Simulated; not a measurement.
```yaml
crystal:
  lattice:
    - [-2.88197, 2.88197, 5.76115]
    - [2.88197, -2.88197, 5.76115]
    - [2.88197, 2.88197, -5.76115]
  atoms:
    - { symbol: Zn, position: [0.00000, 0.00000, 0.00000] }
    - { symbol: Cu, position: [0.75000, 0.25000, 0.50000] }
    - { symbol: Cu, position: [0.25000, 0.75000, 0.50000] }
    - { symbol: Sn, position: [0.50000, 0.50000, 0.00000] }
    - { symbol: Se, position: [0.62410, 0.62410, 0.51884] }
    - { symbol: Se, position: [0.37590, 0.89474, 0.00000] }
    - { symbol: Se, position: [0.10526, 0.10526, 0.48116] }
    - { symbol: Se, position: [0.89474, 0.37590, 0.00000] }
```

These are PBE, rigid bands (plane waves, PAW, scalar-relativistic) values and carry that method's errors. Condition of this run: functional PBE, cell relaxed with it. How the cell was made: cell and atoms relaxed with PBE.

Problem. Is this a good metal at this level?

Solution. No. No gap is resolved, and few carriers conduct, as in a semimetal or a zero-gap semiconductor. N(E_F) = 0.29 states/eV a cell at 300 K and the Drude plasma energy along the best axis is 0.48 eV, far under that of a simple or noble metal. Both figures are rough: the 12×12×12 k-mesh is too coarse for so small a Fermi surface, and they include a broadening of 0.025 eV.

The real compound is a semiconductor: PBE underestimates gaps and here closes this one. Spin-orbit coupling is left out.

The cell is Cu2ZnSnSe4 in the stannite ordering (I-42m), which is also reported from diffraction (Crystallography Open Database). X-rays hardly tell Cu from Zn, and neutron diffraction finds the kesterite ordering (I-4) instead.
